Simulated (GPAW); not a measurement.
## A worked fit of the energy against the cutoff, with one run withheld: P (Cm, 4 atoms in the cell)

```yaml
crystal:
  lattice:
    - [1.64672, -5.21380, 0.00000]
    - [1.64672, 5.21380, 0.00000]
    - [0.00000, 0.00000, 4.35810]
  atoms:
    - { symbol: P, position: [0.10170, 0.89830, 0.93087] }
    - { symbol: P, position: [0.39830, 0.60170, 0.41940] }
    - { symbol: P, position: [0.60170, 0.39830, 0.58060] }
    - { symbol: P, position: [0.89830, 0.10170, 0.08060] }
```

Computed with PBE, GPAW PAW datasets PBE (gpaw-data 1.0.1) (plane waves; GPAW).

Base settings: mode = pw; ecut = 600 eV; xc = PBE; kpts = 3 3 2; mesh shift (steps) = 0 0 0; occupations.name = fermi-dirac; occupations.width = 0.05 eV; nbands = -6; convergence.bands = -4; symmetry.symmorphic = false.

The last step of the ladder, which sets the zero, is ecut = 1440 eV.

The starting cell has typed, rounded lattice constants, without a prior relaxation at this level. Its lattice was rescaled by up to half a per cent. One atom was moved a little off its site on purpose. The mesh is very coarse (it stands for a supercell whose shortest vector is 9 Å): a converged loop gives no converged values here.

An empirical form for the window shown: the miss falls exponentially with the largest wave vector, which goes as √cutoff: ln(ΔF) = a + b·√cutoff.

| ecut | √cutoff (√eV) | F less the last step's (meV/atom) | ln of it |
|---|---|---|---|
| 210 eV | 14.491 | 16.89 | 2.827 |
| 240 eV | 15.492 | 12.45 | 2.522 |
| 270 eV | 16.432 | 9.32 | 2.232 |
| 300 eV | 17.321 | ? | ? |
| 330 eV | 18.166 | 5.27 | 1.662 |

Fit the line to the 4 rows given and predict the withheld one.

Means: x̄ = 16.145, ȳ = 2.3108. Σ(x − x̄)(y − ȳ) = -2.326 and Σ(x − x̄)² = 7.329, so b = -0.3173 and a = ȳ − b·x̄ = 7.4336; ΔF halves for each 2.18 in √cutoff. The largest residual of the fitted rows is 0.012. At x = 17.321 the line gives 1.938, that is 6.94 meV/atom. The run gave 7.00 meV/atom, a miss of 0.06 meV/atom (1 %). The table is a window of a longer ladder. The rows were chosen because the form fits them, the withheld one included, so this shows the method and is no test of the form.

Left out of this page: 10 runs of the series outside the window shown, repeating another row's setting, or not comparable.
